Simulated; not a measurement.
The reference is Be in the hcp (Mg type) structure (space group P6_3/mmc, No. 194; a = 2.263 Å, c = 3.566 Å; relaxed with 0.1 eV smearing).

The values are results of PBE, without spin-orbit coupling, not measurements.

For the base:

The pressure comes out as 0.0 GPa and the band gap is zero.

The change: an isotropic linear strain of +2.00 %; the atoms relax in the strained cell.

What happens to the energy relative to the base?

The energy increases by 10 meV/atom.

Estimate the effect on the pressure.

The pressure (mean of the normal stresses, compression positive) goes from zero to -6.6 GPa.

What does the calculation give for the band gap after the change?

The band gap stays zero.

No phonon test of stability was made.
